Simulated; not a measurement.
Migration barriers of dopant-vacancy pairs in metallic hosts: PBE bands (plane waves to 420 eV, PAW, climbing-image NEB) beside r2SCAN single points (500 eV) at the PBE geometries. Forward barriers of single hops from the lowest site run, static nuclei, no finite-size correction. The rows are a random draw from the bands that converged and passed our checks of state and shape. Saddle orders were checked for a part of the study's bands only and are not shown. Vacancies start on their lattice site; split forms were not set up. The barriers aren't converged with the k-mesh to the digits shown: on the meshes of the bands, the end lies 0.47 eV over the start in row 1 and 0.09 eV in row 4, against 0.39 and 0.05 eV on the densest meshes. Both functionals share a mesh in each row, so their difference should suffer less than the barriers themselves.

```csv
Defect,Route,"Hop (Å), direction in the unit cell","End over start, densest mesh run (eV)",Cell and PBE mesh,r2SCAN k-points,PBE (eV)
"Al-vacancy pair (Al on Mo, Mo vacant) in bcc Mo, charge 0",a nearby Mo jumps into the vacancy (Al-vacancy distance between ideal sites 2.74 → 3.16 Å),"2.71 along (0.50, 0.50, -0.49)",0.39,"36 sites, 2×2×3 shifted",same mesh,1.41
"Si-vacancy pair (Si on Al, Al vacant) in fcc Al, charge 0",Si changes places with the vacancy (Si-vacancy distance between ideal sites 2.86 Å throughout),"2.76 along (0.00, 0.48, 0.48)",0.00,"32 sites, 3×3×3 shifted",same mesh,0.45
"Cu-vacancy pair (Cu on Mo, Mo vacant) in bcc Mo, charge 0",Cu changes places with the vacancy (Cu-vacancy distance between ideal sites 2.74 Å throughout),"2.31 along (0.42, 0.42, 0.42)",0.00,"36 sites, 2×2×3 shifted",same mesh,0.34
"Zn-vacancy pair (Zn on Al, Al vacant) in fcc Al, charge 0",a nearby Al jumps into the vacancy (Zn-vacancy distance between ideal sites 2.86 → 5.72 Å),"2.78 along (0.00, -0.49, -0.49)",0.05,"32 sites, 4×4×4 shifted",same mesh,0.60
"Sc-vacancy pair (Sc on Al, Al vacant) in fcc Al, charge 0",a nearby Al jumps into the vacancy (Sc-vacancy distance between ideal sites 5.72 → 4.95 Å),"2.76 along (0.49, 0.00, 0.48)",0.14,"32 sites, 4×4×4 shifted",same mesh,0.64
"Nb-vacancy pair (Nb on Al, Al vacant) in fcc Al, charge 0",Nb changes places with the vacancy (Nb-vacancy distance between ideal sites 2.86 Å throughout),"3.00 along (0.00, 0.53, 0.53)",0.00,"32 sites, 3×3×3 shifted",same mesh,1.63
"Pd-vacancy pair (Pd on Mo, Mo vacant) in bcc Mo, charge 0",Pd changes places with the vacancy (Pd-vacancy distance between ideal sites 2.74 Å throughout),"2.22 along (0.41, 0.41, 0.40)",0.00,"36 sites, 2×2×3 shifted",same mesh,0.46
"Si-vacancy pair (Si on Cu, Cu vacant) in fcc Cu, charge 0",Si changes places with the vacancy (Si-vacancy distance between ideal sites 2.57 Å throughout),"2.55 along (0.00, 0.50, 0.50)",0.00,"32 sites, 2×2×2 shifted",same mesh,0.67
```

Question: What does r2SCAN give for each row, and how does it differ from PBE over these rows?

Answer: In the order of the rows: 1.54, 0.47, 0.41, 0.72, 0.77, 1.79, 0.52, 0.69 eV. Against PBE it lies higher in 6 of 8 rows and lower in 0 (differences over 0.03 eV). The mean difference is +0.09 eV (median +0.09) and the mean size 0.09 eV; the largest, +0.16 eV, is in row 6.
